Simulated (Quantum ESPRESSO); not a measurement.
# Input and output of a self-consistent single point for Bi₂Te₃ (R-3m, 5 atoms in the cell) (Quantum ESPRESSO)

Method: PBE, GBRV 1.5 ultrasoft (PBE) pseudopotentials (plane waves; Quantum ESPRESSO).

Input as run:

```fortran
&control
    calculation = 'scf'
    prefix = 'pwscf'
    outdir = './out'
    pseudo_dir = './'
    tprnfor = .true.
    tstress = .true.
/
&system
    ibrav = 5
    A = 11.0608025756
    cosAB = 0.920080065661
    nat = 5
    ntyp = 2
    ecutwfc = 40
    ecutrho = 200
    occupations = 'smearing'
    smearing = 'gaussian'
    degauss = 0.00147
/
&electrons
    conv_thr = 1.0d-10
/
ATOMIC_SPECIES
Bi   208.9804  bi_pbe_v1.uspp.F.UPF
Te   127.6000  te_pbe_v1.uspp.F.UPF
ATOMIC_POSITIONS crystal
Bi    0.6031700000    0.6031700000    0.6031700000
Bi    0.3968300000    0.3968300000    0.3968300000
Te    0.7831930000    0.7831930000    0.7831930000
Te    0.2168070000    0.2168070000    0.2168070000
Te    0.0000000000    0.0000000000    0.0000000000
K_POINTS automatic
5 5 5  0 0 0
```

The program printed (abridged):

```
     G-vector sticks info
     --------------------
     sticks:   dense  smooth     PW     G-vecs:    dense   smooth      PW
     Sum        2715    2171    673                58687    42075    7221

     bravais-lattice index     =            5
     lattice parameter (alat)  =      20.9019  a.u.
     unit-cell volume          =    1229.9375 (a.u.)^3
     number of atoms/cell      =            5
     number of atomic types    =            2
     number of electrons       =        48.00
     number of Kohn-Sham states=           29
     kinetic-energy cutoff     =      40.0000  Ry
     charge density cutoff     =     200.0000  Ry
     scf convergence threshold =      1.0E-10
     mixing beta               =       0.7000
     number of iterations used =            8  plain     mixing
     Exchange-correlation= SLA  PW   PBE  PBE
                           (   1   4   3   4   0   0   0)

     crystal axes: (cart. coord. in units of alat)
               a(1) = (   0.199900  -0.115412   0.972995 )
               a(2) = (   0.000000   0.230825   0.972995 )
               a(3) = (  -0.199900  -0.115412   0.972995 )

     reciprocal axes: (cart. coord. in units 2 pi/alat)
               b(1) = (  2.501252 -1.444098  0.342585 )
               b(2) = (  0.000000  2.888197  0.342585 )
               b(3) = ( -2.501252 -1.444098  0.342585 )

     ./bi_pbe_v1.uspp.F.UPF
     Pseudo is Ultrasoft + core correction, Zval = 15.0
     Using radial grid of  899 points,  6 beta functions with:
     Q(r) pseudized with  6 coefficients,  rinner =    1.000   1.000   1.000
                                                       1.000   1.000

     ./te_pbe_v1.uspp.F.UPF
     Pseudo is Ultrasoft + core correction, Zval =  6.0
     Using radial grid of  891 points,  5 beta functions with:
     Q(r) pseudized with  6 coefficients,  rinner =    1.800   1.800   1.800
                                                       1.800   1.800

     atomic species   valence    mass     pseudopotential
     Bi               15.00   208.98040     Bi( 1.00)
     Te                6.00   127.60000     Te( 1.00)

     12 Sym. Ops., with inversion, found

   Cartesian axes

     site n.     atom                  positions (alat units)
         1        Bi     tau(   1) = (   0.0000000  -0.0000000   1.7606449  )
         2        Bi     tau(   2) = (   0.0000000  -0.0000000   1.1583413  )
         3        Te     tau(   3) = (   0.0000000  -0.0000000   2.2861296  )
         4        Te     tau(   4) = (   0.0000000  -0.0000000   0.6328566  )
         5        Te     tau(   5) = (   0.0000000   0.0000000   0.0000000  )

     number of k points=    19  Gaussian smearing, width (Ry)=  0.0015
                       cart. coord. in units 2pi/alat
        k(    1) = (   0.0000000   0.0000000   0.0000000), wk =   0.0160000
        k(    2) = (  -0.5002504  -0.2888197   0.0685169), wk =   0.0960000
        k(    3) = (  -1.0005008  -0.5776394   0.1370339), wk =   0.0960000
   [... 16 lines left out ...]

     Dense  grid:    58687 G-vectors     FFT dimensions: (  96,  96,  96)

     Smooth grid:    42075 G-vectors     FFT dimensions: (  90,  90,  90)

     Initial potential from superposition of free atoms

     starting charge      45.9993, renormalised to      48.0000

     negative rho (up, down):  8.646E-02 0.000E+00

     Self-consistent Calculation

     iteration #  1     ecut=    40.00 Ry     beta= 0.70
     Davidson diagonalization with overlap
     ethr =  1.00E-02,  avg # of iterations =  2.2

     negative rho (up, down):  7.880E-02 0.000E+00

     total energy              =    -449.72149083 Ry
     estimated scf accuracy    <       0.92825510 Ry

     iteration #  2     ecut=    40.00 Ry     beta= 0.70
     Davidson diagonalization with overlap
     ethr =  1.93E-03,  avg # of iterations =  3.1

     negative rho (up, down):  8.086E-02 0.000E+00

     total energy              =    -449.43533722 Ry
     estimated scf accuracy    <       2.68805545 Ry

     iteration #  3     ecut=    40.00 Ry     beta= 0.70
     Davidson diagonalization with overlap
     ethr =  1.93E-03,  avg # of iterations =  4.4

     negative rho (up, down):  8.339E-02 0.000E+00

     total energy              =    -449.80076667 Ry
     estimated scf accuracy    <       3.26943951 Ry

   [... 8 blocks of this kind left out ...]

     iteration # 12     ecut=    40.00 Ry     beta= 0.70
     Davidson diagonalization with overlap
     ethr =  5.96E-12,  avg # of iterations =  4.5

     negative rho (up, down):  8.344E-02 0.000E+00

     total energy              =    -450.13124814 Ry
     estimated scf accuracy    <          3.0E-10 Ry

     iteration # 13     ecut=    40.00 Ry     beta= 0.70
     Davidson diagonalization with overlap
     ethr =  6.30E-13,  avg # of iterations =  3.9

     negative rho (up, down):  8.344E-02 0.000E+00

     End of self-consistent calculation

          k = 0.0000 0.0000 0.0000 (  5297 PWs)   bands (ev):

   -16.4583 -16.4583 -16.4572 -16.4572 -16.4532 -16.4520 -16.4483 -16.4483
   -16.4471 -16.4471  -6.3762  -5.8378  -4.2984  -2.2622  -1.4944   4.7024
     4.7264   5.0667   5.0667   5.2081   5.2081   5.8878   5.8878   6.4402
     7.0418   7.6080   7.6080   8.5794   8.7913

          k =-0.5003-0.2888 0.0685 (  5276 PWs)   bands (ev):

   -16.4607 -16.4593 -16.4546 -16.4536 -16.4516 -16.4498 -16.4496 -16.4482
   -16.4480 -16.4467  -6.0428  -5.5428  -4.1051  -2.4998  -1.9141   3.3134
     3.6912   4.1060   4.3300   4.8336   5.3316   5.6422   5.8564   6.1490
     7.7577   8.1504   8.2611   8.9876   9.0937

   [... 17 blocks of this kind left out ...]

     the Fermi energy is     6.8346 ev

!    total energy              =    -450.13124814 Ry
     estimated scf accuracy    <          6.2E-11 Ry
     smearing contrib. (-TS)   =      -0.00000000 Ry
     internal energy E=F+TS    =    -450.13124814 Ry

     The total energy is F=E-TS. E is the sum of the following terms:
     one-electron contribution =    -172.43470480 Ry
     hartree contribution      =     109.63875219 Ry
     xc contribution           =    -172.47418677 Ry
     ewald contribution        =    -214.86110876 Ry

     convergence has been achieved in  13 iterations

     negative rho (up, down):  8.344E-02 0.000E+00

     Forces acting on atoms (cartesian axes, Ry/au):

     atom    1 type  1   force =     0.00000000   -0.00000000    0.00395559
     atom    2 type  1   force =     0.00000000    0.00000000   -0.00395559
     atom    3 type  2   force =     0.00000000    0.00000000    0.00518506
     atom    4 type  2   force =     0.00000000    0.00000000   -0.00518506
     atom    5 type  2   force =     0.00000000    0.00000000    0.00000000

     Total force =     0.009223     Total SCF correction =     0.000038

     negative rho (up, down):  8.344E-02 0.000E+00
          total   stress  (Ry/bohr**3)                   (kbar)     P=        2.47
   0.00001741  -0.00000000  -0.00000000            2.56       -0.00       -0.00
  -0.00000000   0.00001741   0.00000000           -0.00        2.56        0.00
  -0.00000000   0.00000000   0.00001549           -0.00        0.00        2.28

   JOB DONE.
```

The run converged in 13 iterations.

The starting cell comes from a database of computed structures (which also holds hypothetical and non-ambient phases and stackings), without a prior relaxation at this level. Its lattice was rescaled by a random factor within 2.5 % of one.

Cost on one core of a shared machine: roughly 10 min.
